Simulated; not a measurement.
Functionals compared on a constructed model of the (110) surface of bcc V, a pseudomorphic layer of Mn in the host's stacking (bottom of the slab: a bare face, its two planes held), in the program (plane waves, PAW). The structure was relaxed with PBE; the other rows are single points on it. Cutoff 420 eV.

Model: 7-atom slab, 13.2 Å thick at the start, 15x15x1 mesh, Fermi-Dirac 0.1 eV, dipole correction, 2 atoms held, the rest relaxed; held to the start's symmetry, so lower structures may exist; spin-polarised, no spin-orbit, no U. The starting moment vanished. It is one candidate, not shown to be the stable structure of the face. These notes are the PBE run's.

```json
[
 {"functional": "PBE", "work function of the top face (eV)": "4.40", "magnetic moment of the cell (μB)": "0.00", "rough cost of the single point": "–"},
 {"functional": "RPBE", "work function of the top face (eV)": "(withheld)", "magnetic moment of the cell (μB)": "0.00", "rough cost of the single point": "very roughly 8 core-minutes"}
]
```

### Question
Fill in the missing entries.

### Answer

- RPBE, work function of the top face (eV): 4.24

The program is a quantum-chemistry and plane-wave code.
